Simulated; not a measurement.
wurtzite AlN, (10-10) cell, strained to AlN -3.0% (held in plane at the lattice of AlN strained by -3 %): strain -3.00 and -3.00 % in plane, +1.94 % along the normal after relaxing.

```xyz
8
Lattice="3.0363 0.0000 0.0000 0.0000 4.8676 0.0000 0.0000 0.0000 5.5270" Properties=species:S:1:pos:R:3 pbc="T T T"
Al     0.0000    -0.0271    -0.0087
N      0.0000     1.8573    -0.0256
Al     1.5182     2.4067     0.9299
N      1.5182     4.2911     0.9467
Al     1.5182    -0.0271     2.7548
N      1.5182     1.8573     2.7379
Al     0.0000     2.4067     3.6934
N      0.0000     4.2911     3.7102
```

Levels used, each named beside its values: PBE (plane waves to 420 eV, PAW); r2SCAN (plane waves to 500 eV, PAW); HSE06 (plane waves to 420 eV, PAW). Geometries and values that name no level are of the first. Spin–orbit coupling is left out; PBE gaps are too small against experiment. Its k-point mesh 10×7×6, Fermi–Dirac width 0.01 eV. HSE06 ran on meshes of its own (7×4×4); its edges and gaps are taken over the mesh and over extra points off it, mostly where PBE has its edges.

All levels ran on one geometry.

| level | mesh | gap (eV) | valence edge over the mean potential (eV) | conduction edge (eV) |
|---|---|---|---|---|
| PBE | 10×7×6 | 4.22 | 4.12 | 8.34 |
| r2SCAN | 10×7×6 | 4.87 | 3.87 | 8.73 |
| HSE06 | 7×4×4 | 5.60 | 3.19 | 8.79 |
